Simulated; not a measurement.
## rock-salt SrO (1 1 0) on diamond (1 1 0) (film strained to the substrate, started from cuts of the bulks and a machine-learned relaxation; metallic at this level, with no gap by band count; slabs C48 and O6Sr6)

A periodic stack without vacuum, rock-salt SrO (1 1 0) on diamond (1 1 0) (film strained to the substrate, started from cuts of the bulks and a machine-learned relaxation; metallic at this level, with no gap by band count; slabs C48 and O6Sr6): substrate slab C48, film O6Sr6, surface cells [[0, 2], [-1, 0]] and [[1, 0], [0, 1]], film strained by -2.8 and -2.8 %, outermost planes C/C and OSr/OSr as cut, which need not be the usual terminations; both slabs keep their bulk formulas.

The start was prepared with a machine-learned potential, and the result is one local minimum, with the in-plane cell held and forces under 0.04 eV/Å; the film can end far from its bulk form. The two interfaces relaxed differently, so the single offsets below describe the stack and not either interface alone.

Values marked by level come from PBE (plane waves to 420 eV, PAW); HSE06 (plane waves to 420 eV, PAW). Geometries and values that name no level are of the first. No spin–orbit coupling; PBE gaps are too small against experiment. Its k-point mesh 5×7×1, Fermi–Dirac width 0.05 eV. HSE06 ran on meshes of its own (9×9×9, 3×3×4); its edges and gaps are taken over the mesh and over extra points off it, mostly where PBE has its edges.

| Property | Value |
|---|---|
| interface area | 18.0 Å² |
| period | 27.63 Å |
| heights between the nearest atoms of the two slabs at the two interfaces | 1.28 and 2.54 Å |
| C–Sr contacts across the interfaces within 1.22 times the sum of covalent radii | 9, mean 2.95 Å |
| C–O contacts across the interfaces within 1.22 times the sum of covalent radii | 1, mean 1.44 Å |
| valence offset, film less substrate (PBE) | -0.33 eV |
| valence offset, film less substrate (HSE06 edges on the PBE line-up) | -0.80 eV |
| conduction offset (HSE06 edges on the PBE line-up) | -1.39 eV |
| spin-polarised check at this geometry | keeps a moment, energy 0.00 eV |

```
SrC8O
1.0
    5.05094    -0.00002     0.00180
    0.00002     3.57119    -0.05636
    0.22009     0.16314    27.63545
C O Sr
48 6 6
Direct
  0.11391   0.46805   0.08810
  0.61404   0.46757   0.08811
  0.36419   0.23414   0.08810
  0.86411   0.23615   0.08806
  0.36605   0.94795   0.04757
  0.86612   0.94310   0.04976
  0.61545   0.75277   0.04927
  0.11568   0.75091   0.04858
  0.60987   0.48311   0.18035
  0.10993   0.48316   0.18034
  0.85992   0.23397   0.18036
  0.35989   0.23383   0.18032
  0.86199   0.97882   0.13488
  0.36196   0.97933   0.13463
  0.11197   0.73069   0.13476
  0.61192   0.73094   0.13484
  0.10580   0.49056   0.27177
  0.60578   0.49056   0.27178
  0.35579   0.24062   0.27179
  0.85579   0.24065   0.27180
  0.35785   0.98693   0.22608
  0.85785   0.98691   0.22611
  0.60784   0.73714   0.22610
  0.10785   0.73713   0.22609
  0.60169   0.49758   0.36313
  0.10168   0.49758   0.36313
  0.85168   0.24790   0.36322
  0.35168   0.24765   0.36325
  0.85374   0.99402   0.31750
  0.35374   0.99407   0.31751
  0.10375   0.74411   0.31748
  0.60372   0.74411   0.31748
  0.09763   0.50381   0.45422
  0.59755   0.50380   0.45422
  0.34755   0.25528   0.45493
  0.84756   0.25505   0.45485
  0.34962   0.00094   0.40901
  0.84963   0.00048   0.40895
  0.59962   0.75124   0.40886
  0.09964   0.75124   0.40886
  0.59509   0.48637   0.54079
  0.09224   0.48640   0.54080
  0.84358   0.29494   0.54246
  0.34334   0.26533   0.54804
  0.84547   0.99883   0.50116
  0.34549   0.00485   0.50072
  0.09838   0.76183   0.50086
  0.59259   0.76183   0.50086
  0.34126   0.08274   0.59434
  0.83725   0.34776   0.67867
  0.33417   0.84830   0.74219
  0.83083   0.35284   0.81089
  0.32807   0.86144   0.88466
  0.82370   0.36245   0.94179
  0.33701   0.33551   0.68334
  0.84015   0.84104   0.61501
  0.33082   0.35511   0.82152
  0.83383   0.84707   0.75079
  0.32633   0.37229   0.95558
  0.82841   0.85943   0.88802
```
